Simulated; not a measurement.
Worked example: self-consistent single point of Yb (Fm-3m, 1 atom in the cell) in the unnamed code.

Method of the run: PBE, PAW files (plane waves; the unnamed code).

The change in words: lattice scaled by 0.98. Reference geometry:
```xyz
1
Lattice="0.0000 2.7516 2.7516 2.7516 0.0000 2.7516 2.7516 2.7516 0.0000" Properties=species:S:1:pos:R:3 pbc="T T T"
Yb     0.0000     0.0000     0.0000
```

Reference input (self-consistent single point, DFT, PBE, plane waves, PAW files): kpoints.mp_grid.grid = 14 14 14; hamiltonian.xc = pbe; hamiltonian.pseudopotentials = {kind: paw} (the program's default PAW files); scf.occupations.method = gaussian; scf.occupations.width = 0.272 eV. This run's input differs from it in these lines:

```diff
@@ -3,5 +3,5 @@
   lattice:
-    - [0.000000, 2.751599, 2.751599]
-    - [2.751599, 0.000000, 2.751599]
-    - [2.751599, 2.751599, 0.000000]
+    - [0.000000, 2.696567, 2.696567]
+    - [2.696567, 0.000000, 2.696567]
+    - [2.696567, 2.696567, 0.000000]
   atoms:
```

Output (repeated stretches shortened):

```
SCF iter   1: F=—  HF=-13795.526503 eV  |F-HF|=—  |Δ(HF+E_count)|=         —  Δρ=6.05e-2  dr2=1.01e0  ethr=3.10e-3  ⟨swp⟩=5.4  Hψ=8618  notcnv=0
all-band conjugate gradients solve this SCF's bands
preconditioner: auto → Kerker (q_TF=auto, 2.514 Å⁻¹)
SCF iter   2: F=—  HF=-13797.309279 eV  |F-HF|=—  |Δ(HF+E_count)|=    1.78e0  Δρ=3.79e-1  dr2=4.18e1  ethr=3.10e-3  ⟨swp⟩=5.6  Hψ=5697  notcnv=0  defer=64  recentre
   [... lines left out ...]
SCF iter  14: F=—  HF=-13795.369884 eV  |F-HF|=—  |Δ(HF+E_count)|=   2.68e-5  Δρ=7.81e-4  dr2=1.78e-4  ethr=3.15e-6  ⟨swp⟩=1.1  Hψ=1674  notcnv=0
SCF iter  15: F=—  HF=-13795.369872 eV  |F-HF|=—  |Δ(HF+E_count)|=   1.17e-5  Δρ=2.20e-4  dr2=1.51e-5  ethr=7.43e-7  ⟨swp⟩=1.4  Hψ=1755  notcnv=0
SCF iter  16: F=—  HF=-13795.369871 eV  |F-HF|=—  |Δ(HF+E_count)|=   1.30e-6  Δρ=6.03e-6  dr2=1.78e-8  ethr=4.17e-10  ⟨swp⟩=6.7  Hψ=10493  notcnv=0
SCF iter  17: F=-13795.369871 eV  HF=-13795.369871 eV  |F-HF|=1.06e-9  |Δ(HF+E_count)|=   1.39e-8  Δρ=3.31e-6  dr2=2.42e-9  ethr=7.40e-11  ⟨swp⟩=5.5  Hψ=7193  notcnv=0
SCF 1 converged in 17 iterations: F = -13795.369871 eV  dr2 = 2.42e-9
Free energy (F): -13795.369871 eV
Internal energy: -13795.283961 eV  (E = F + TS)
E sigma→0 (E₀):  -13795.326916 eV
Entropy (-TS):   -0.085910 eV (-85.910 meV/atom)
Fermi energy:    9.456463 eV
--- Forces (eV/Å), atoms counted from 1 ---
  atom   1  Yb     0.00000000    -0.00000000    -0.00000000
--- Stress (GPa, compression-positive) ---
       -1.428030      -0.000000      -0.000000
       -0.000000      -1.428030      -0.000000
        0.000000       0.000000      -1.428030
  P = ⅓ Tr σ = -1.4280 GPa (-14.280 kbar)
  The stress holds the Pulay correction. Without it, at fixed plane waves, as pw.x and ABINIT print it: P = -1.4842 GPa
```

The run converged in 17 iterations. Against the reference run the free energy falls by 27.5 meV/atom and the pressure goes from -2.14 to -1.43 GPa.

The starting cell comes from a database of computed structures (which also holds hypothetical and non-ambient phases and stackings), without a prior relaxation at this level. Its lattice was rescaled by a random factor within 2.5 % of one. For this run, on top of that: lattice scaled by 0.98. Spin polarisation is off. The unnamed code's pressure includes its estimate of the finite-basis (Pulay) stress.

Keys are those of the unnamed code.
